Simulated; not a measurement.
Band offsets of CdTe less CdSe at a (001) junction, both in the zinc blende type (CdSe held in this type, which need not be the stable form) on the lattice of CdSe strained by +1 %, plain interfaces, from a 6/6 superlattice relaxed at PBE. r2SCAN ran on that geometry too; HSE06 ran only on the two strained bulk crystals, at their PBE geometries and on coarser meshes.

Values marked by level come from PBE (plane waves to 420 eV, PAW); r2SCAN (plane waves to 500 eV, PAW); HSE06 (plane waves to 420 eV, PAW). Geometries and values that name no level are of the first. No spin–orbit coupling; with elements this heavy it can move edges by tenths of an eV. Its k-point mesh 6×6×1, Fermi–Dirac width 0.01 eV. HSE06 ran on meshes of its own (5×5×3); its edges and gaps are taken over the mesh and over extra points off it, mostly where PBE has its edges.

```json
[
 {"level": "PBE", "valence offset (eV)": "+0.58", "conduction offset (eV)": "+0.65", "alignment": "type III"},
 {"level": "r2SCAN", "valence offset (eV)": "+0.64", "conduction offset (eV)": "+0.72", "alignment": "type II"},
 {"level": "HSE06 edges, PBE line-up", "valence offset (eV)": "(withheld)", "conduction offset (eV)": "(withheld)", "alignment": "(withheld)"}
]
```

Problem. Some entries are withheld; supply them.

Solution. 
- HSE06 edges, PBE line-up, valence offset (eV): +0.68
- HSE06 edges, PBE line-up, conduction offset (eV): +0.67
- HSE06 edges, PBE line-up, alignment: type II

Against the last row, PBE's valence offset differs by -0.10 eV and its conduction offset by -0.02 eV (PBE less that row); the type changes from type III to type II.
